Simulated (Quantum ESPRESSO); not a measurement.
**How far to go with the k-point mesh: BN (P3m1, 4 atoms in the cell)**

```
BN
1.0
    2.49148     0.00000     0.00000
   -1.24574     2.15768     0.00000
    0.00000     0.00000     6.62670
B N
2 2
Direct
  0.33333   0.66667   0.25755
  0.66667   0.33333   0.75000
  0.66667   0.33333   0.25000
  0.33333   0.66667   0.75000
```

Method: PBE, PseudoDojo standard norm-conserving (PBE) pseudopotentials (plane waves; Quantum ESPRESSO 7.5).

Base settings: ecutwfc = 85 Ry; occupations = smearing; smearing = fd; degauss = 0.000734986 Ry; potentials = {B: B.upf, N: N.upf}; K_POINTS = automatic 9 9 3 0 0 0; conv_thr = 1e-10 Ry; mixing_beta = 0.4.

The second cell is the first with its lattice scaled by 0.98.

Only quantities that move along the ladder and can be compared are tabulated.

The count of work is k-points × plane waves × bands × iterations; it is no time. 

The starting cell has typed, rounded lattice constants, without a prior relaxation at this level. Its lattice was rescaled by up to half a per cent. One atom was moved a little off its site on purpose. In the base run, with a pressure of about 7 GPa the cell is away from its equilibrium volume at this level.

Steps (K_POINTS): automatic 3 3 1 0 0 0; automatic 4 4 2 0 0 0; automatic 5 5 2 0 0 0; automatic 6 6 2 0 0 0; automatic 7 7 3 0 0 0; automatic 8 8 3 0 0 0; automatic 9 9 3 0 0 0; automatic 10 10 3 0 0 0; automatic 11 11 4 0 0 0; automatic 12 12 4 0 0 0; automatic 13 13 5 0 0 0; automatic 14 14 5 0 0 0; automatic 16 16 6 0 0 0; automatic 18 18 6 0 0 0; automatic 20 20 7 0 0 0; automatic 22 22 7 0 0 0; automatic 24 24 8 0 0 0; automatic 29 29 10 0 0 0.

Task: What is the coarsest K_POINTS that holds the energy of the compressed cell less the first within 0.2 meV/atom of the last step, with all finer ones?

Result: automatic 5 5 2 0 0 0, at 0.013 of the last step's count of work; the step before is off by 0.25 meV/atom.

Task: What is the coarsest K_POINTS that holds the pressure within 0.1 GPa of the last step, with all finer ones?

Result: automatic 4 4 2 0 0 0, at 0.010 of the last step's count of work; the step before is off by 0.53 GPa.

Task: What is the coarsest K_POINTS that holds the free energy within 2 meV/atom of the last step, with all finer ones?

Result: automatic 6 6 2 0 0 0, at 0.018 of the last step's count of work; the step before is off by 3.6 meV/atom.

```csv
K_POINTS,free energy less the last step's (meV/atom),energy of the compressed cell less the first (meV/atom),pressure (GPa),largest difference of a force vector from the last step's (eV/Å),count of work / last
automatic 3 3 1 0 0 0,71.77,51.18,7.25,0.042,0.0041
automatic 4 4 2 0 0 0,9.20,49.01,6.65,0.012,0.010
automatic 5 5 2 0 0 0,3.59,49.43,6.77,0.001,0.013
automatic 6 6 2 0 0 0,0.33,49.25,6.72,0.001,0.018
automatic 7 7 3 0 0 0,0.14,49.27,6.73,0.000,0.025
automatic 8 8 3 0 0 0,0.03,49.27,6.72,0.000,0.032
automatic 9 9 3 0 0 0,0.01,49.27,6.72,0.000,0.039
automatic 10 10 3 0 0 0,0.01,49.27,6.73,0.000,0.050
automatic 11 11 4 0 0 0,0.00,49.27,6.72,0.000,0.073
automatic 12 12 4 0 0 0,0.00,49.27,6.72,0.000,0.087
automatic 13 13 5 0 0 0,0.00,49.27,6.72,0.000,0.11
automatic 14 14 5 0 0 0,0.00,49.27,6.72,0.000,0.13
automatic 16 16 6 0 0 0,0.00,49.27,6.72,0.000,0.21
automatic 18 18 6 0 0 0,0.00,49.27,6.72,0.000,0.26
automatic 20 20 7 0 0 0,0.00,49.27,6.72,0.000,0.35
automatic 22 22 7 0 0 0,0.00,49.27,6.72,0.000,0.41
automatic 24 24 8 0 0 0,0.00,49.27,6.72,0.000,0.57
automatic 29 29 10 0 0 0,0.00,49.27,6.72,0.000,1.0
```

The energy difference between the two cells stays within 1 meV/atom of the last step's from automatic 4 4 2 0 0 0 on, the total only from automatic 6 6 2 0 0 0 on: much of the error is common to both cells and cancels.
